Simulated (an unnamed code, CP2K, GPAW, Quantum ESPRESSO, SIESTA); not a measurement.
# the (100) slab of Au (cut from a parent of space group no. 225; 4 atoms in the cell) computed with different codes at matched settings

Self-consistent single point.

```yaml
crystal:
  lattice:
    - [2.96901, 0.00000, 0.00000]
    - [-2.96901, 2.96901, 0.00000]
    - [0.00000, 0.00000, 22.25690]
  atoms:
    - { symbol: Au, position: [0.00000, 0.00000, 0.45315] }
    - { symbol: Au, position: [0.00000, 0.50000, 0.35944] }
    - { symbol: Au, position: [0.00000, 0.00000, 0.64056] }
    - { symbol: Au, position: [0.00000, 0.50000, 0.54685] }
```

All programs got the same cell, k-point mesh and kind of occupations (in the unnamed code's words: kpoints.mp_grid.grid = 10 10 1; scf.occupations.method = gaussian; scf.occupations.width = 0.136 eV); potentials, basis and cutoffs are each program's usual ones.

```tsv
code	model	largest force (eV/Å)	k-points	cutoff
GPAW	PBE, GPAW PAW datasets PBE (gpaw-data 1.0.1)	0.198	31	550 eV
SIESTA	GGA PBE, numerical atomic orbitals TZP, PseudoDojo PBE standard norm-conserving potentials (rewritten from UPF to PSML)	0.558	56	grid 300 Ry
CP2K	PBE, GPW, DZVP-MOLOPT-SR-GTH basis, GTH-PBE potentials (GTH_POTENTIALS)	0.049	52	grid 500 Ry
unnamed code	PBE, default PAW files	0.287	21	420 eV
Quantum ESPRESSO	PBE, SSSP 1.1.2 efficiency (PBE) pseudopotentials	0.320	21	60 Ry
```

Size of the force on each atom (eV/Å): Sizes of forces hide their directions.

| code | Au1 | Au2 | Au3 | Au4 |
|---|---|---|---|---|
| GPAW | 0.078 | 0.198 | 0.198 | 0.078 |
| SIESTA | 0.137 | 0.558 | 0.558 | 0.137 |
| CP2K | 0.049 | 0.007 | 0.007 | 0.049 |
| unnamed code | 0.074 | 0.287 | 0.287 | 0.074 |
| Quantum ESPRESSO | 0.068 | 0.320 | 0.320 | 0.068 |

The spread over the programs that give each value: largest force within 0.509 eV/Å.

The starting cell comes from a database of computed structures (which also holds hypothetical and non-ambient phases and stackings), without a prior relaxation at this level. The slab is cut from that crystal, and its faces are unrelaxed. Its lattice was rescaled in the plane by a random factor within 2.5 % of one. On the unnamed code's run: Spin-orbit coupling is off.

### Question
Why do the programs differ, and what cannot be compared?

### Answer
Differences of this kind can come from the potentials, where these differ, and from what each basis and cutoff leave unconverged. The valence holds different numbers of electrons (GPAW 44, SIESTA 76, CP2K 44, the unnamed code 76, Quantum ESPRESSO 76). The zero of total energies and Fermi levels follows the potentials and each program's conventions, so they are not compared here. SIESTA and CP2K use small atom-centred bases, whose incompleteness enters pressures, forces and empty levels differently from a plane-wave cutoff. The programs reduce the same mesh by symmetry to different extents, which changes the work and not the result. In the force vectors, GPAW (by 0.089), SIESTA (by 0.271) and CP2K (by 0.280) lie more than 0.08 eV/Å from the median of the plane-wave programs.

Left out of this page: ABINIT and FLEUR (failed or unconverged); Elk (not drawn, or without a comparable value).

Keys are those of the unnamed code.
